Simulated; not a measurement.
Base system: AlHO2 (space group Cmc2_1, No. 36; layered, stacked along the Cartesian x axis).

```
CELL_PARAMETERS angstrom
      1.43426    -5.94167     0.00000
      1.43426     5.94167     0.00000
      0.00000     0.00000     3.71535
ATOMIC_POSITIONS crystal
  Al 0.31975 0.68025 0.75092
  Al 0.68025 0.31975 0.25092
  H  0.98280 0.01720 0.55479
  H  0.01720 0.98280 0.05479
  O  0.70857 0.29143 0.75046
  O  0.29143 0.70857 0.25046
  O  0.92410 0.07590 0.75510
  O  0.07590 0.92410 0.25510
```

Cartesian axes are those of the cell as printed.

The values are results of Kohn–Sham DFT with the PBEsol functional, run with PAW and 420 eV plane waves, no spin-orbit coupling, not measurements.

Perturbation: the cell is compressed by 2.10 % along x with no lateral relaxation; the atoms relax in the strained cell.

Predict the stress tensor and what it implies for the stiffness.

Stress of the strained cell less that of the base (GPa, compression positive):
```
   7.64    0.00    0.00
   0.00    0.53    0.00
   0.00    0.00    1.79
```

Then −Δσ_ii/ε with ε = -0.0210 gives secant stiffness values (nonlinear terms included at this strain): C11 ≈ 364 GPa, C12 ≈ 25 GPa and C13 ≈ 85 GPa.

Whether these cells are dynamically stable was not tested. No dispersion term is included in the PBEsol runs.
